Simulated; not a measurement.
For zinc blende InP at 575 K, the quasi-harmonic free energy with LDA gives a volume expansion coefficient α_V = 7.62 × 10⁻⁶ K⁻¹, an isothermal bulk modulus B_T = 86.4 GPa, a molar volume V_m = 28.161 cm³/mol and C_V = 48.24 J/(mol K). Dynamical quadrupoles are not included, which affects long acoustic waves in this non-centrosymmetric crystal. The pressure is 5 GPa. The structure is held there; whether it is the stable one at that pressure was not tested.

### Question
Work out the Grüneisen parameter, C_P and the adiabatic bulk modulus.

### Answer
γ = α_V B_T V_m / C_V = 0.38. C_P − C_V = α_V² B_T V_m T = 0.08 J/(mol K), so C_P = 48.32 J/(mol K). B_S = B_T C_P/C_V = B_T (1 + α_V γ T) = 86.5 GPa.
